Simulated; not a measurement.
Polymorphs of BaO, PBEsol, rigid bands run with an electronic-structure code; geometry: cell and atoms relaxed with PBEsol.
- Fm-3m, primitive cell of 2: a = b = c = 3.882 Å, α = β = γ = 60.00°
- P6_3/mmc, primitive cell of 4: a = b = 3.7464 Å, c = 6.5382 Å, α = β = 90.00°, γ = 120.00°

```json
[
 {"Space group": "Fm-3m", "volume per atom (Å³)": "20.7", "band gap": "[?]", "electron conductivity mass": "0.50 mₑ", "hole conductivity mass": "0.99 mₑ", "Seebeck coefficient, n-type 1e19 cm⁻³": "[?]"},
 {"Space group": "P6_3/mmc", "volume per atom (Å³)": "19.9", "band gap": "2.44 eV", "electron conductivity mass": "0.55 mₑ", "hole conductivity mass": "1.21 mₑ", "Seebeck coefficient, n-type 1e19 cm⁻³": "-321 μV/K"}
]
```

Task: Some entries are withheld; supply them.

Result: 
- Fm-3m, band gap: 1.84 eV
- Fm-3m, Seebeck coefficient, n-type 1e19 cm⁻³: -318 μV/K

Masses are for dilute carriers at 300 K, harmonic means over directions unless an axis is named. Seebeck coefficients are for the stated density at 300 K, with one relaxation time for all states and whether or not that doping can be reached. Spin-orbit coupling is left out.

BaO (P6_3/mmc) is not the form stable at room temperature and pressure; it is a metastable, high-pressure, high- or low-temperature or hypothetical form.
